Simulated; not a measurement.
Consider Yb in the fcc (Cu type) structure (space group Fm-3m, No. 225).

```yaml
crystal:
  lattice:
    - [0.00000, 2.61133, 2.61133]
    - [2.61133, 0.00000, 2.61133]
    - [2.61133, 2.61133, 0.00000]
  atoms:
    - { symbol: Yb, position: [0.00000, 0.00000, 0.00000] }
```

Cartesian axes are those of the cell as printed.

Computed with PBE, no SOC, earlier PAW set.

It is then changed as follows: a free-standing slab of 7 layers (7 atoms, 1 a layer) is cut normal to [111], with 15 Å of vacuum and the in-plane cell held at bulk.

What does the calculation give for the excess energy per area of both faces and change of the spacing d23 from its bulk value of 3.015 Å after the change?

The excess energy per area of both faces (slab less bulk energy over the cell's area: twice a surface energy) amounts to 1.2 J/m² (uncertain by up to 0.09 J/m²); the change of the spacing d23 from its bulk value of 3.015 Å comes out as -0.2 %.

The state of the 4f shell was not checked for lower solutions. The excess energy carries the mismatch between the slab's and the bulk's meshes. Stability against distortions was not tested. Seeded moments were not kept for the base. The final runs are not spin-polarised.
